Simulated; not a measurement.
Start of a relaxation of a one-dimensional BaTe body, 8 atoms a period:

```yaml
crystal:
  lattice:
    - [14.50000, 0.00000, 0.00000]
    - [0.00000, 14.50000, 0.00000]
    - [0.00000, 0.00000, 6.83520]
  atoms:
    - { symbol: Ba, position: [0.38215, 0.38215, 0.00000] }
    - { symbol: Te, position: [0.38215, 0.38215, 0.50000] }
    - { symbol: Te, position: [0.38215, 0.61785, 0.00000] }
    - { symbol: Ba, position: [0.38215, 0.61785, 0.50000] }
    - { symbol: Te, position: [0.61785, 0.38215, 0.00000] }
    - { symbol: Ba, position: [0.61785, 0.38215, 0.50000] }
    - { symbol: Ba, position: [0.61785, 0.61785, 0.00000] }
    - { symbol: Te, position: [0.61785, 0.61785, 0.50000] }
```

Calculation: PBE (plane waves to 420 eV, PAW). Mesh 1×1×44. No spin polarisation. It repeats along c; a and b span vacuum. A hypothetical model. Values not marked SOC lack spin–orbit coupling. Fermi–Dirac width 0.02 eV. Atoms and the period are free.

Problem. What does it relax into, and how much energy is released?

Solution. The free energy falls by 0.098 eV a period.

```yaml
crystal:
  lattice:
    - [14.50000, 0.00000, 0.00000]
    - [0.00000, 14.50000, 0.00000]
    - [0.00000, 0.00000, 6.81128]
  atoms:
    - { symbol: Ba, position: [0.38771, 0.38771, 0.00000] }
    - { symbol: Te, position: [0.37857, 0.37857, 0.50000] }
    - { symbol: Te, position: [0.37857, 0.62143, 0.00000] }
    - { symbol: Ba, position: [0.38771, 0.61229, 0.50000] }
    - { symbol: Te, position: [0.62143, 0.37857, 0.00000] }
    - { symbol: Ba, position: [0.61229, 0.38771, 0.50000] }
    - { symbol: Ba, position: [0.61229, 0.61229, 0.00000] }
    - { symbol: Te, position: [0.62143, 0.62143, 0.50000] }
```
